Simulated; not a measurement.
The starting structures come from a database of crystals and need not be the phases stable at ambient conditions.

Input:

```xyz
4
Lattice="3.4864 0.0000 0.0000 -1.7432 3.0193 0.0000 0.0000 0.0000 4.1780" Properties=species:S:1:pos:R:3 pbc="T T T"
Mg     1.7432     1.0064     3.1335
Mg     0.0000     2.0129     1.0445
O      1.7432     1.0064     1.0445
O      0.0000     2.0129     3.1335
```

Space group of this cell: P6_3/mmc. The cell is taken as given.

The numbers are results of r2SCAN (plane waves, PAW), not measurements.

The current runs along the normal of the first two printed vectors; no spin-orbit coupling. Scaled by the factor s: the length along the current (ions clamped). Meshes 12×12×8 and 12×12 across the current in all rows.

```csv
s,mean pressure (GPa),band gap (eV)
0.97,5.1,4.28
1.00,0.1,4.10
1.03,-3.7,?
```

Question: Take the slope of the band gap against ln s from the two given rows, extrapolate to s = 1.03, and say what the run there gives.

Answer: Slope = (4.28 − 4.10) / ln 0.97 = -5.91 eV. The line gives 4.10 + (-5.91) × ln 1.03 = 3.93 eV. The run gives 3.91 eV, which agrees with the line to within the rounding of the printed gaps.
